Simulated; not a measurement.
Start from Sr in the fcc (Cu type) structure (space group Fm-3m, No. 225; a = 6.029 Å). Axes: x, y, z lie along the cube axes.

All numbers come from DFT with PBE, PAW potentials and a 420 eV plane-wave cutoff, scalar-relativistic without spin-orbit coupling.

Strains are applied to the cell and any free atomic positions relax.

One change was made to it. Results:

The energy stays essentially unchanged; the band gap is still zero; the pressure (mean of the normal stresses, compression positive) hardly moves (0.0 GPa against -0.1 GPa).

Q: Name the change that was made.
A) uniaxial strain ε_zz = +1.00 %
B) uniaxial strain ε_zz = +3.00 %
C) uniaxial strain ε_zz = −2.50 %
D) uniaxial strain ε_zz = +2.50 %

A: A, uniaxial strain ε_zz = +1.00 %. For comparison, the energy relative to the base in the other runs: uniaxial strain ε_zz = +3.00 % gives +2.2 meV/atom; uniaxial strain ε_zz = −2.50 % gives +1.6 meV/atom; uniaxial strain ε_zz = +2.50 % gives +1.5 meV/atom.

Stability against distortions was not tested.
